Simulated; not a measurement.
The parent structure is Ta in the bcc (W type) structure (space group Im-3m, No. 229; a = 3.321 Å; relaxed with 0.1 eV smearing). Axes: x, y, z lie along the cube axes.

(Cell as relaxed with PBE.)

Levels (PAW, earlier PAW set): PBE (420 eV, without spin-orbit coupling); r2SCAN (500 eV, scalar-relativistic without spin-orbit coupling).

Each level relaxes its own structure.

```csv
base,PBE,r2SCAN
volume per atom,18.31 Å³,18.07 Å³
lattice parameter a,3.321 Å,3.306 Å
band gap,zero,zero
```

The change: compressive biaxial strain of 1.24 % in the plane normal to [001], as in epitaxy on a mismatched substrate; the out-of-plane cell vector and the atoms relax.

| quantity | PBE | r2SCAN |
|---|---|---|
| mean in-plane stress (compression positive) | +3.0 GPa | ___ |
| volume per atom | 18.13 Å³ | ___ |

### Question
What does r2SCAN give?

### Answer

- mean in-plane stress (compression positive), r2SCAN: +3.1 GPa
- volume per atom, r2SCAN: 17.90 Å³

PBE's in-plane stress lies 0.1 GPa below r2SCAN's; PBE's volume per atom lies 0.23 Å³ above r2SCAN's (1.3 %). Neither level is exact; r2SCAN is the comparison here, not a measurement.

No phonon test of stability was made. All final runs are without spin polarisation.
